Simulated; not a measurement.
```yaml
crystal:
  lattice:
    - [3.97534, 0.00000, 0.00000]
    - [0.00000, 3.97534, 0.00000]
    - [0.00000, 0.00000, 3.92392]
  atoms:
    - { symbol: Nb, position: [0.50000, 0.50000, 0.43108] }
    - { symbol: K, position: [0.00000, 0.00000, 0.92436] }
    - { symbol: O, position: [0.50000, 0.50000, 0.91751] }
    - { symbol: O, position: [0.50000, 0.00000, 0.41653] }
    - { symbol: O, position: [0.00000, 0.50000, 0.41653] }
```

No spin polarisation.

Method: plane-wave PAW DFT at the r2SCAN level (unnamed code 500 eV), no spin-orbit coupling. Γ-centred 8×8×8 mesh, Fermi–Dirac width 0.05 eV.

Q: Predict the smallest direct gap, stress, gap character and band gap.

A: 
- Smallest direct gap = 2.73 eV
- Stress (xx, yy, zz, yz, xz, xy; compression positive) = (4.25, 4.25, 10.31, 0.00, 0.00, 0.00) GPa
- Gap character = indirect, A → Γ
- Band gap = 2.00 eV

The cells carry an imposed strain or load. Whether these cells are dynamically stable was not tested. The cell was made from KNbO3 (space group P4mm, No. 99) by this change: uniaxial strain ε_zz = −4.47 %. This is not the structure that KNbO3 has at room temperature and ambient pressure.
